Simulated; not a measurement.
A structure of fcc Al (1 1 1) on wurtzite GaN (0 0 1) (film strained to the substrate, faces as cut) off equilibrium:

```
CELL_PARAMETERS angstrom
      5.57456     0.00000    -0.00117
     -2.78728     4.82771    -0.00560
      0.92347    -1.91145    26.13315
ATOMIC_POSITIONS crystal
  Ga 0.00058 0.34635 0.04563
  Ga 0.33340 0.01357 0.04243
  Ga 0.66839 0.68556 0.04237
  Ga 0.33910 0.39098 0.14798
  Ga 0.66919 0.05623 0.14797
  Ga 0.00417 0.72584 0.14789
  N  0.00341 0.38166 0.12486
  N  0.33670 0.04844 0.12467
  N  0.66985 0.71505 0.12472
  N  0.34025 0.42187 0.22349
  N  0.67367 0.08887 0.22348
  N  0.00725 0.75548 0.22343
  Ga 0.00788 0.43209 0.24793
  Ga 0.34123 0.09850 0.24800
  Ga 0.67480 0.76531 0.24784
  Ga 0.34551 0.47361 0.34734
  Ga 0.67886 0.13972 0.34765
  Ga 0.01159 0.80705 0.34782
  N  0.01080 0.46376 0.32321
  N  0.34427 0.12978 0.32326
  N  0.67797 0.79692 0.32306
  N  0.34965 0.50573 0.42277
  N  0.68213 0.17010 0.42321
  N  0.01455 0.83867 0.42346
  Ga 0.01707 0.51394 0.44674
  Ga 0.35062 0.18289 0.44688
  Ga 0.68124 0.84653 0.44803
  Ga 0.34893 0.55364 0.54968
  Ga 0.68749 0.22133 0.54586
  Ga 0.02764 0.89193 0.54443
  N  0.01982 0.54506 0.52210
  N  0.35787 0.21919 0.52223
  N  0.68351 0.87534 0.52439
  N  0.27814 0.54799 0.62672
  N  0.70845 0.25731 0.62217
  N  0.08006 0.94547 0.61980
  Al 0.97892 0.62155 0.64593
  Al 0.49888 0.68711 0.68752
  Al 0.98654 0.19211 0.64804
  Al 0.41704 0.12296 0.66907
  Al 0.32221 0.40316 0.76826
  Al 0.82554 0.41436 0.76012
  Al 0.32245 0.91230 0.76301
  Al 0.83233 0.92207 0.77240
  Al 0.65676 0.11266 0.85860
  Al 0.16591 0.10790 0.86134
  Al 0.66117 0.61074 0.86046
  Al 0.16131 0.61117 0.85664
  Al 0.99875 0.81889 0.95480
  Al 0.50008 0.81840 0.95382
  Al 0.99884 0.31858 0.94543
  Al 0.49799 0.31730 0.95595
```

Calculation: PBE (plane waves to 420 eV, PAW). Spin–orbit coupling is left out; the runs are not spin-polarised. Its k-point mesh 6×6×1, Fermi–Dirac width 0.05 eV.

### Question
What forces act on the atoms (eV/Å, in the order given), and what is the pressure?

### Answer
```csv
atom,Fx,Fy,Fz
Ga1,-0.010,0.030,0.649
Ga2,0.057,-0.063,0.898
Ga3,-0.046,0.040,0.903
Ga4,-0.044,0.001,-0.101
Ga5,0.023,0.041,-0.099
Ga6,0.021,-0.026,-0.107
N7,0.000,-0.015,-0.739
N8,-0.007,0.012,-0.852
N9,0.006,0.002,-0.871
N10,0.006,0.009,0.187
N11,0.000,-0.006,0.176
N12,-0.005,0.000,0.168
Ga13,-0.007,0.004,-0.235
Ga14,0.003,-0.001,-0.223
Ga15,-0.001,0.010,-0.208
Ga16,0.016,0.023,-0.083
Ga17,0.000,-0.027,-0.125
Ga18,-0.012,-0.003,-0.140
N19,0.000,-0.004,0.208
N20,0.006,0.004,0.202
N21,0.008,0.001,0.185
N22,-0.016,-0.014,-0.020
N23,0.003,-0.008,0.027
N24,0.015,0.003,0.028
Ga25,0.019,-0.006,0.036
Ga26,0.000,0.101,0.017
Ga27,-0.011,-0.059,-0.045
Ga28,-0.016,0.001,0.531
Ga29,-0.208,-0.040,0.573
Ga30,0.167,0.073,0.334
N31,0.083,0.016,0.008
N32,-0.040,-0.036,-0.082
N33,0.057,-0.038,-0.057
N34,0.120,0.078,0.246
N35,0.177,0.154,0.130
N36,0.136,0.115,0.263
Al37,-0.319,-0.262,0.164
Al38,0.016,-0.202,-0.666
Al39,-0.360,-0.294,0.066
Al40,0.191,0.569,-0.722
Al41,-0.011,-0.117,0.071
Al42,0.130,0.102,-0.107
Al43,-0.034,-0.104,0.150
Al44,0.000,-0.103,-0.225
Al45,0.116,-0.014,-0.042
Al46,-0.145,0.062,-0.054
Al47,0.013,0.039,-0.004
Al48,-0.069,-0.065,-0.004
Al49,-0.014,-0.052,-0.149
Al50,-0.004,-0.004,-0.126
Al51,-0.011,0.002,-0.041
Al52,0.005,0.074,-0.092
```

Pressure: 0.84 GPa.
